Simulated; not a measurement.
(Si,Ge,Sn)3N4: Sn3Ge3N16Si6

A 28-atom cell of (Si,Ge,Sn)3N4 started in the spinel nitride structure, site fractions Si 0.500, Ge 0.250, Sn 0.250, short-range order 0.00 in the first shell of the mixed sites (0 is random, a negative value favours unlike neighbours), space group P1 at the end.

Levels used, each named beside its values: PBE (plane waves to 420 eV, PAW); PBE with spin-orbit coupling (plane waves to 420 eV, PAW); HSE06 (plane waves to 420 eV, PAW). Geometries and values that name no level are of the first. Values not marked SOC have no spin–orbit coupling. Its k-point mesh 4×4×3, Fermi–Dirac width 0.01 eV. HSE06 ran on meshes of its own (3×3×2); its edges and gaps are taken over the mesh and over extra points off it, mostly where PBE has its edges.

The volume per atom is 10.11 Å³, the N–Si bonds comes out as 1.913 Å on average, from 1.794 to 2.052 (32) and the Ge–N bonds is 2.012 Å on average, from 1.961 to 2.086 (18). The N–Sn bonds is 2.084 Å on average, from 2.031 to 2.140 (14). The PBE gap over the mesh and listed points off it is 1.96 eV and the HSE06 gap (3×3×2 mesh) is 3.20 eV. The PBE+SOC gap over the mesh and listed points off it comes out as 1.96 eV.

```yaml
crystal:
  lattice:
    - [0.02799, -4.14181, -4.14235]
    - [-0.00492, -4.12369, 4.12423]
    - [-8.28617, 0.02307, 0.03289]
  atoms:
    - { symbol: Si, position: [0.24755, 0.50209, 0.38781] }
    - { symbol: Ge, position: [0.75652, 0.99767, 0.86015] }
    - { symbol: Sn, position: [0.76129, 0.50226, 0.38924] }
    - { symbol: Ge, position: [0.24351, 0.99765, 0.86233] }
    - { symbol: Ge, position: [0.00563, 0.24944, 0.12292] }
    - { symbol: Si, position: [0.49037, 0.75046, 0.62605] }
    - { symbol: Si, position: [0.00577, 0.75055, 0.12319] }
    - { symbol: Si, position: [0.49057, 0.24958, 0.62620] }
    - { symbol: Sn, position: [0.49835, 0.50235, 0.99311] }
    - { symbol: Si, position: [0.00749, 0.00042, 0.49911] }
    - { symbol: Si, position: [0.99617, 0.49962, 0.75122] }
    - { symbol: Sn, position: [0.49607, 0.99770, 0.25627] }
    - { symbol: N, position: [0.00260, 0.24510, 0.87441] }
    - { symbol: N, position: [0.47728, 0.72160, 0.40606] }
    - { symbol: N, position: [0.79012, 0.51082, 0.13201] }
    - { symbol: N, position: [0.26442, 0.99952, 0.62364] }
    - { symbol: N, position: [0.25596, 0.50088, 0.62293] }
    - { symbol: N, position: [0.78278, 0.98978, 0.10724] }
    - { symbol: N, position: [0.49756, 0.21878, 0.84822] }
    - { symbol: N, position: [0.02114, 0.75512, 0.36711] }
    - { symbol: N, position: [0.00356, 0.74820, 0.88182] }
    - { symbol: N, position: [0.47787, 0.27889, 0.40351] }
    - { symbol: N, position: [0.22562, 0.51018, 0.15372] }
    - { symbol: N, position: [0.73606, 0.99925, 0.61624] }
    - { symbol: N, position: [0.72583, 0.50031, 0.64340] }
    - { symbol: N, position: [0.21988, 0.98935, 0.10207] }
    - { symbol: N, position: [0.49788, 0.78078, 0.84553] }
    - { symbol: N, position: [0.02215, 0.25166, 0.37451] }
```
